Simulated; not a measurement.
# Effect of uniaxial stress, 1 GPa tension along x on KNbO3

Take KNbO3 in the cubic perovskite structure (space group Pm-3m, No. 221; a = 3.987 Å) as the base. Axes: x, y, z lie along the cube axes.

Now apply this change: uniaxial stress, 1 GPa tension along x; all other stress components relax to zero.

Computed with DFT with PBEsol, PAW potentials and a 420 eV plane-wave cutoff, scalar-relativistic without spin-orbit coupling, earlier PAW set. k-mesh 8×8×8 (Γ-centred); smearing 0.05 eV (Fermi–Dirac).

```json
[
 {"quantity": "volume per atom", "base": "12.67 Å³", "changed": "12.70 Å³", "shift": "+0.022 Å³"},
 {"quantity": "space group", "base": "Pm-3m (No. 221)", "changed": "P4/mmm (No. 123)", "shift": "–"},
 {"quantity": "shortest interatomic distance", "base": "1.993 Å", "changed": "1.993 Å", "shift": "-0.0008 Å"},
 {"quantity": "energy relative to the base (free energy F)", "base": "0 meV/atom", "changed": "+0.1 meV/atom", "shift": "+0.1 meV/atom"},
 {"quantity": "band gap", "base": "1.53 eV", "changed": "1.53 eV", "shift": "-0.006 eV"},
 {"quantity": "gap character", "base": "–", "changed": "indirect, A → Γ", "shift": "–"},
 {"quantity": "smallest direct gap", "base": "2.18 eV", "changed": "2.18 eV", "shift": "0.00 eV"},
 {"quantity": "strain response (xx, yy, zz)", "base": "–", "changed": "(+0.26, −0.04, −0.04) %", "shift": "–"}
]
```

Final structure:

```
KNbO3
1.0
    3.99693     0.00000     0.00000
    0.00000     3.98510     0.00000
    0.00000     0.00000     3.98510
K Nb O
1 1 3
Direct
  0.00000   0.00000   0.00000
  0.50000   0.50000   0.50000
  0.00000   0.50000   0.50000
  0.50000   0.50000   0.00000
  0.50000   0.00000   0.50000
```

Stability under load was not tested beyond the relaxation. Many cubic perovskites are stable only at high temperature; tilts and polar distortions were not tested. This is not the structure that KNbO3 has at room temperature and ambient pressure. Labels are those of the standard path for the cell's own space group.
